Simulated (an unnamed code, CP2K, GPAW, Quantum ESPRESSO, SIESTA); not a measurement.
One structure in several programs: SiSbPt5 (P4/mmm, 7 atoms in the cell)

Self-consistent single point, at a second geometry (lattice scaled by 0.98). First geometry:

```
CELL_PARAMETERS angstrom
      3.99638     0.00000     0.00000
      0.00000     3.99638     0.00000
      0.00000     0.00000     7.27309
ATOMIC_POSITIONS crystal
  Si 0.00000 0.00000 0.50000
  Sb 0.50000 0.50000 0.00000
  Pt 0.00000 0.50000 0.30040
  Pt 0.00000 0.50000 0.69960
  Pt 0.50000 0.00000 0.30040
  Pt 0.50000 0.00000 0.69960
  Pt 0.00000 0.00000 0.00000
```

Shared settings, as the unnamed code writes them: kpoints.mp_grid.grid = 6 6 3; scf.occupations.method = gaussian; scf.occupations.width = 0.1 eV. Potentials and cutoffs stand in the table.

```tsv
code	model	ΔF from the first geometry (meV/atom)	pressure (GPa)	largest force (eV/Å)	cutoff
GPAW	LDA (Perdew-Wang 92), GPAW PAW datasets LDA (gpaw-data 1.0.1)	-39.5	-0.20	0.180	600 eV
Quantum ESPRESSO	LDA (PZ), GBRV 1.5 ultrasoft (LDA) pseudopotentials	-38.4	-0.61	0.112	40 Ry
CP2K	LDA (Pade form), GPW, DZVP-MOLOPT-SR-GTH basis, GTH-PADE potentials (GTH_POTENTIALS)	-180.3	-25.00	0.037	grid 500 Ry
unnamed code	LDA (PW92), PAW files made with PBE	-38.3	0.10	0.128	420 eV
SIESTA	LDA PW92, numerical atomic orbitals DZP, PseudoDojo LDA standard norm-conserving potentials (rewritten from UPF to PSML)	-27.6	2.35	0.128	grid 400 Ry
```

For Quantum ESPRESSO (by 0.7 GPa) the energy change implies a higher mean pressure, against the two pressures, than for the other programs: a sign of finite-basis (Pulay) stress.

On the unnamed code's run: spin-orbit coupling is off. Spin polarisation is off.

The spread over the programs that give each value: ΔF from the first geometry within 152.7 meV/atom; pressure within 27.35 GPa; largest force within 0.143 eV/Å.

CP2K and SIESTA use small atom-centred bases, whose incompleteness enters pressures, forces and empty levels differently from a plane-wave cutoff. The unnamed code's pressure is given at a fixed set of plane waves, as the other plane-wave codes print theirs; with its correction for the finite basis it is 0.15 GPa. The same LDA comes in different parametrisations, which differ slightly. In the pressure, CP2K (by 24.79) and SIESTA (by 2.56) lie more than 1 GPa from the median of the plane-wave programs. In the force vectors, CP2K (by 0.091) lies more than 0.08 eV/Å from the median of the plane-wave programs.

The starting cell comes from a database of computed structures (which also holds hypothetical and non-ambient phases and stackings), without a prior relaxation at this level. For this run, on top of that: lattice scaled by 0.98.

Left out of this page: Elk (not drawn, or without a comparable value).

Keys are those of the unnamed code.
